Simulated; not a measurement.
Consider W in the bcc (W type) structure (space group Im-3m, No. 229; a = 3.184 Å; relaxed with 0.1 eV smearing). Axes: x, y, z lie along the cube axes.

Calculations: PBE, PAW, 420 eV (no SOC).

Before the change:

```
Property                        Result
-----------------------------  -------
Shortest interatomic distance  2.757 Å
Pressure                       0.0 GPa
```

Modification: biaxial strain +2.50 %, plane normal [001], relaxed out of plane (Cartesian); in-plane vectors clamped, the third vector and the atoms free.

Problem. Estimate the effect on the shortest interatomic distance.

Solution. The shortest interatomic distance grows by 0.030 Å (2.757 Å → 2.787 Å).

Problem. Predict the new ratio −ε⊥/ε∥.

Solution. The ratio −ε⊥/ε∥ amounts to 0.73.

Problem. What happens to the pressure?

Solution. The pressure (mean of the normal stresses, compression positive) goes from zero to -8.5 GPa.

Problem. Predict the new energy relative to the base.

Solution. The energy rises by 33 meV/atom.

Stability against distortions was not tested. All final runs are without spin polarisation.
